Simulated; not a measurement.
Levels about the gap of amorphous Ti20O43Y2 (65 atoms in a cell of 810 Å³, 3.74 g/cm³; zone centre alone, so wide bands show as single levels with stretches between that a denser mesh fills), at the geometry that PBE relaxed, where it gives 0.4 GPa on a denser mesh. The participation number counts the atoms over which a state spreads; weights are charges in smoothed Voronoi cells. The levels come from a single point, so bond lengths are those of that geometry. Method of the levels: PBE, scalar-relativistic without spin-orbit coupling. Sampling: the zone centre alone; Fermi-Dirac width 0.02 eV; no spin polarisation. At PBE the levels at the filled edge of the gap are localised (band-tail or defect states).

The cell was made by melting and quenching with the CHGNet potential and then relaxed with DFT. O atoms were pushed apart under 1.9 Å during the dynamics, to hinder bonds among them. The hot cell started wider than the set density and was brought back towards it in steps. It is the lowest in DFT energy of 2 quenches. It is a model cell: composition and starting density were chosen by hand, and all elements were melted together. No dispersion term was used. Its density started from a set value of 3.74 and ended at 3.74 g/cm³. The quench (nominally 240 K/ps over its main leg) was far faster than any real one, so the model tends to hold more defects than a real film. Values belong to this one cell and scatter from quench to quench. The volume was held where the preparation left it and the shape relaxed, at a PBE pressure of 0.4 GPa. Stress components on the final sampling reach 0.5 GPa.

```csv
"E - E(highest filled), eV",filling,participation number,largest on,weight O,weight Ti,weight Y
-0.36,filled,24.7,"O, 2 neighbours",0.93,0.07,0.00
-0.26,filled,21.3,"O, 3 neighbours",0.93,0.07,0.00
-0.23,filled,19.9,"O, 3 neighbours",0.94,0.05,0.00
-0.21,filled,20.7,"O, 3 neighbours",0.93,0.07,0.00
-0.16,filled,11.8,"O, 3 neighbours",0.92,0.07,0.00
-0.11,filled,13.5,"O, 3 neighbours",0.94,0.06,0.00
0.00,filled,11.8,"O, 3 neighbours",0.92,0.08,0.00
2.73,empty,14.3,"Ti, 6 neighbours",0.23,0.77,0.00
2.79,empty,19.1,"Ti, 6 neighbours",0.21,0.79,0.00
2.82,empty,13.3,"Ti, 6 neighbours",0.20,0.79,0.00
2.88,empty,13.5,"Ti, 6 neighbours",0.20,0.79,0.00
2.96,empty,13.6,"Ti, 6 neighbours",0.18,0.81,0.00
3.00,empty,13.5,"Ti, 6 neighbours",0.19,0.81,0.00
3.01,empty,14.2,"Ti, 6 neighbours",0.20,0.80,0.00
```

Most localised among these is the filled level at +0.00 eV, on a O atom, which has 3 neighbours (Ti 1.95 Å, Ti 1.99 Å, Ti 2.04 Å).
